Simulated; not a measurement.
Diamond under load (C, space group R-3m once strained), PBE, rigid bands. Condition of this run: biaxial stress in (111) of -11 GPa (compression positive) (the target of the relaxation). Band gap 4.10 eV, N_c = 5.98e19 cm⁻³ and N_v = 2.28e19 cm⁻³ at 300 K, direction-averaged conductivity masses of 0.407 mₑ (electrons) and 0.486 mₑ (holes). Take k_BT = 0.02585 eV.

Question: What built-in voltage has an abrupt junction with N_A = 1e16 and N_D = 1e18 cm⁻³, all dopants ionised?

Answer: V_bi = E_g/e − (k_BT/e) ln(N_c N_v/(N_A N_D)) = 4.10 − 0.02585 × 11.82 = 3.79 V, for the computed gap.

Question: What thermal injection velocity √(2k_BT/πm) limits a ballistic channel?

Answer: 8.43e6 cm/s for electrons and 7.72e6 cm/s for holes, a ratio of √(m_h/m_e) = 1.09, for dilute carriers and direction-averaged masses. Under this load the masses along [111] and in the (111) plane differ, most of all for holes, so a real channel's values depend on its direction.

Question: Find the intrinsic carrier density and the intrinsic Fermi level.

Answer: n_i = √(N_c N_v) exp(−E_g/2k_BT) = 3.69e19 × exp(−79.30) = 1.3e-15 cm⁻³. The level lies (k_BT/2) ln(N_v/N_c) = -12 meV from mid-gap (positive towards the conduction band). Each 0.1 eV added to the gap lowers n_i by a factor of 6.9.

Rigid bands with the computed gap; masses take one relaxation time for all states. Spin-orbit coupling is left out. Geometry: cell and atoms relaxed with PBEsol.
